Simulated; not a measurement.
## CsPbBr₃ (non-perovskite NH₄CdCl₃-type polymorph with edge-sharing PbBr₆ octahedra, not the familiar perovskite, which is also Pnma; No. 62, 20 atoms in the cell; start mp-567681): cohesive energy by level of theory

No measured value is used here.

```csv
level (code),value (eV/atom),cell (Å³/atom)
LDA,3.40,34.19
PBE,2.89,40.40
PBEsol,3.09,36.70
PBE-D3(BJ),3.12,37.61
r²SCAN,___,38.47
```

Question: Some entries are withheld; supply them.

Answer: 
- r²SCAN, value (eV/atom): 3.00

Free atoms are spin-polarised, in the lowest state found; at levels without +SOC their spin–orbit coupling is left out.  Density-functional levels without +SOC have no spin–orbit coupling, which shifts binding energies of heavy elements. LDA, PBE, PBEsol, PBE-D3(BJ), r²SCAN: the relaxation could not lower the start's symmetry, so the cell can be a saddle point above a distorted one. Each level is taken at its own relaxed cell. Cutoffs differ between the levels. The program's density-functional and Hartree–Fock values are scalar-relativistic unless marked +SOC, with PAW data made under PBE.

A start named mp-… is a Materials Project structure, which need not be a measured phase.
